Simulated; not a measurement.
Consider PtS2 in the CdI2 type structure (space group P-3m1, No. 164; a = 3.560 Å, c = 4.382 Å; relaxed with 0.1 eV smearing). At this level the gap between the layers collapses: c comes out far shorter than in the real layered crystal, and the cell is metallic. Axes: x lies along a and z along c of the hexagonal cell.

The values are results of PBEsol-D3(BJ) (PAW; 420 eV plane waves; no SOC), not measurements.

Base values:

```
Item               Result
---------------  --------
Volume per atom  16.03 Å³
```

Modification: biaxial strain +1.50 %, plane normal [001], relaxed out of plane (Cartesian); in-plane vectors clamped, the third vector and the atoms free.

Problem. What does the calculation give for the volume per atom after the change?

Solution. The volume per atom grows by 0.215 Å³ (16.03 Å³ → 16.24 Å³).

Problem. What happens to the in-plane stress?

Solution. The mean in-plane stress (compression positive) amounts to -4.2 GPa.

No phonon test of stability was made. The final runs are not spin-polarised.
